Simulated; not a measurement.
Start from a 24-atom supercell of TiS2 in the CdI2 type structure (space group P-3m1, No. 164; a = 3.2980 Å, c = 5.3401 Å; layered, stacked along the Cartesian z axis) at its relaxed geometry.

The values are results of PBEsol-D3(BJ), PAW, 420 eV (without spin-orbit coupling), not measurements.

For the base:

* **Mean distance from the defect site to its nearest host atoms**: 2.38 Å

One thing is altered: one Ti atom is replaced by Zr, atoms relaxed at fixed cell, starting from a slightly rattled geometry.

How does this affect the largest displacement of a host atom from its site in the perfect cell?

The largest displacement of a host atom from its site in the perfect cell is 0.11 Å.

Predict the new mean distance from the defect site to its nearest host atoms.

The mean distance from the defect site to its nearest host atoms grows by 0.10 Å (2.38 Å → 2.48 Å).

In so small a cell the defect repeats every few ångströms: this is an ordered compound, not a dilute defect. The final runs are not spin-polarised. The defect cell is not spin-polarised.
